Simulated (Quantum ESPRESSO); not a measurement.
Quantum ESPRESSO run on IrW (Pmma, 4 atoms in the cell): self-consistent single point.

Computed with BLYP, GBRV 1.5 ultrasoft (PBE) pseudopotentials (plane waves; Quantum ESPRESSO).

```xyz
4
Lattice="4.4520 0.0000 0.0000 0.0000 2.7600 0.0000 0.0000 0.0000 4.8110" Properties=species:S:1:pos:R:3 pbc="T T T"
Ir     1.1130     1.3800     3.2089
Ir     3.3390     1.3800     1.6021
W      1.1130     0.0000     0.8034
W      3.3390     0.0000     4.0076
```

Reference input (self-consistent single point, DFT, LDA (PZ), plane waves, GBRV 1.5 ultrasoft (LDA) pseudopotentials): ecutwfc = 40 Ry; ecutrho = 320 Ry; occupations = smearing; smearing = marzari-vanderbilt; degauss = 0.0147 Ry; potentials = {Ir: ir_lda_v1.2.uspp.F.UPF, W: w_lda_v1.2.uspp.F.UPF}; K_POINTS = automatic 5 8 5 0 0 0; conv_thr = 1e-11 Ry. This run's input differs from it in these lines:

```diff
@@ -20,2 +20,3 @@
     degauss = 0.0147
+    input_dft = 'blyp'
 /
@@ -25,4 +26,4 @@
 ATOMIC_SPECIES
-Ir   192.2170  ir_lda_v1.2.uspp.F.UPF
-W    183.8400  w_lda_v1.2.uspp.F.UPF
+Ir   192.2170  ir_pbe_v1.2.uspp.F.UPF
+W    183.8400  w_pbe_v1.2.uspp.F.UPF
 ATOMIC_POSITIONS {crystal}
```

Output (repeated stretches shortened):

```
     Self-consistent Calculation

     iteration #  1     ecut=    40.00 Ry     beta= 0.70

     negative rho (up, down):  7.033E-01 0.000E+00

     total energy              =    -677.50698475 Ry
     estimated scf accuracy    <       4.49972247 Ry

     iteration #  2     ecut=    40.00 Ry     beta= 0.70

     negative rho (up, down):  7.566E-01 0.000E+00

     total energy              =    -677.90716354 Ry
     estimated scf accuracy    <      23.26490988 Ry

     iteration #  3     ecut=    40.00 Ry     beta= 0.70

     negative rho (up, down):  7.675E-01 0.000E+00

     total energy              =    -680.21806773 Ry
     estimated scf accuracy    <       0.58810710 Ry

   [... 11 blocks of this kind left out ...]

     iteration # 15     ecut=    40.00 Ry     beta= 0.70

     negative rho (up, down):  7.659E-01 0.000E+00

     total energy              =    -680.36414668 Ry
     estimated scf accuracy    <          3.4E-11 Ry

     iteration # 16     ecut=    40.00 Ry     beta= 0.70

     negative rho (up, down):  7.659E-01 0.000E+00
     End of self-consistent calculation

     the Fermi energy is    24.3412 ev

!    total energy              =    -680.36414668 Ry
     estimated scf accuracy    <          3.2E-12 Ry
     smearing contrib. (-TS)   =       0.00068773 Ry
     internal energy E=F+TS    =    -680.36483441 Ry

     convergence has been achieved in  16 iterations

     negative rho (up, down):  7.659E-01 0.000E+00

     Forces acting on atoms (cartesian axes, Ry/au):

     atom    1 type  1   force =     0.00000000    0.00000000    0.03717151
     atom    2 type  1   force =     0.00000000    0.00000000   -0.03717151
     atom    3 type  2   force =     0.00000000    0.00000000    0.01480199
     atom    4 type  2   force =     0.00000000    0.00000000   -0.01480199

     Total force =     0.056583     Total SCF correction =     0.000004

     negative rho (up, down):  7.659E-01 0.000E+00
          total   stress  (Ry/bohr**3)                   (kbar)     P=      202.48
   0.00130398   0.00000000   0.00000000          191.82        0.00        0.00
   0.00000000   0.00140786   0.00000000            0.00      207.10        0.00
   0.00000000   0.00000000   0.00141753            0.00        0.00      208.53

   JOB DONE.
```

The run converged in 16 iterations. Against the reference run the pressure goes from -9.80 to 20.25 GPa and the largest force goes from 0.907 to 0.956 eV/Å.

The starting cell comes from a database of published, mostly measured structures (it also holds non-ambient and calculated ones), without a prior relaxation at this level. Spin polarisation is off. With a pressure of about 20 GPa the cell is away from its equilibrium volume at this level.

Cost on one core of a shared machine: roughly 2 min.
